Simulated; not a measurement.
The reference is Y in the hcp (Mg type) structure (space group P6_3/mmc, No. 194; a = 3.6524 Å, c = 5.7030 Å; relaxed with 0.1 eV smearing). Axes: x lies along a and z along c of the hexagonal cell.

Method: PBE, no spin-orbit coupling, earlier PAW set.

Base values:

The pressure is 0.0 GPa and the shortest interatomic distance is 3.547 Å. The band gap is zero.

It is then changed as follows: strain tensor (xx, yy, zz, yz, xz, xy) = (−0.23, −0.11, −0.10, +1.24, +0.83, +0.10) %; the atoms relax in the strained cell.

**Question.** What happens to the energy relative to the base, pressure, shortest interatomic distance and band gap?

**Answer.** The energy increases by 2.4 meV/atom; the pressure (mean of the normal stresses, compression positive) goes from zero to 0.2 GPa; the shortest interatomic distance decreases by 0.0490 Å, from 3.547 Å to 3.497 Å; the band gap is still zero.

Whether these cells are dynamically stable was not tested. All final runs are without spin polarisation.
